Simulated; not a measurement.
System: NiAs-type CoSb. Method: PBEsol (plane waves, PAW).

Output (set-up and result lines):

```
Crystal: 4 atoms, lattice volume = 64.856 Å³
Basis set: ecut = 520 eV, 1753 PW (Γ), exchange–correlation on 60×60×80 points (8 copies of the dense FFT grid, shifted against one another)
Bands: 39, of which v1, the nominal top of the filled ones, is band 32 counted from 1 (31 counted from 0)
Symmetry: 24 space group operations
Space group: P63/mmc (ITA 194), of the structure as read, at distance tolerance 4.0e-5 Å
k-points: 259 of 3888
Functional: x = pbesol(κ = 0.804, μ = 0.12345679012345678), c = pbesol(β = 0.046)
SCF iter   1: F=—  HF=-23003.007744 eV  |F-HF|=—  |Δ(HF+E_count)|=         —  Δρ=1.44e-2  dr2=7.37e-2
SCF iter   2: F=—  HF=-23002.997549 eV  |F-HF|=—  |Δ(HF+E_count)|=   1.02e-2  Δρ=4.66e-3  dr2=8.14e-3
  ...
SCF iter   9: F=—  HF=-23002.996545 eV  |F-HF|=—  |Δ(HF+E_count)|=  9.17e-10  Δρ=8.51e-7  dr2=6.19e-10
SCF iter  10: F=-23002.996545 eV  HF=-23002.996545 eV  |F-HF|=3.64e-12  |Δ(HF+E_count)|=  9.46e-11  Δρ=1.32e-7  dr2=4.35e-12
SCF 1 converged in 10 iterations: F = -23002.996545 eV  dr2 = 4.35e-12
SCF converged after 10 iterations
Free energy (F): -23002.996545 eV
Internal energy: -23002.976142 eV  (E = F + TS)
E sigma→0 (E₀):  -23002.986343 eV
Fermi energy:    16.045102 eV
--- Forces (eV/Å), atoms counted from 1 ---
  atom   1  Co    -0.00000000     0.00000000     0.00000000
  atom   2  Co     0.00000000     0.00000000    -0.00000000
  atom   3  Sb     0.00000000     0.00000000     0.00000000
  atom   4  Sb     0.00000000     0.00000000     0.00000000
--- Stress (GPa, compression-positive) ---
       -0.003389       0.000000       0.000000
       -0.000000      -0.003389       0.000000
        0.000000       0.000000      -0.006750
  P = ⅓ Tr σ = -0.0045 GPa (-0.045 kbar)
```

Question: Write an input file that produces this run.

Answer: This is not unique; one that fits is 
Input:
```yaml
crystal:
  lattice:
    - [1.9123905199, -3.3123575443, 0.0]
    - [1.9123905199, 3.3123575443, 0.0]
    - [0.0, 0.0, 5.1192445744]
  atoms:
    - { symbol: Co, position: [0.0, 0.0, 0.5] }
    - { symbol: Co, position: [0.0, 0.0, 0.0] }
    - { symbol: Sb, position: [0.3333333333, 0.6666666667, 0.25] }
    - { symbol: Sb, position: [0.6666666667, 0.3333333333, 0.75] }
basis:
  ecutwfc: 520
  ecutrho_ratio: 4
  xc_grid: 2
kpoints:
  mp_grid: { grid: [18, 18, 12] }
hamiltonian:
  xc: pbesol
  dispersion: none
  pseudopotentials: { kind: paw }
scf:
  occupations: { method: fermi_dirac, width: 0.05 }
  convergence: { dr2_threshold: 0.0000000004 }
output:
  forces: true
  stress: true
  eigenvalues: true
```

The PAW data were made under PBE.

Computing time: very roughly 40 core-seconds.

The program is an electronic-structure code.
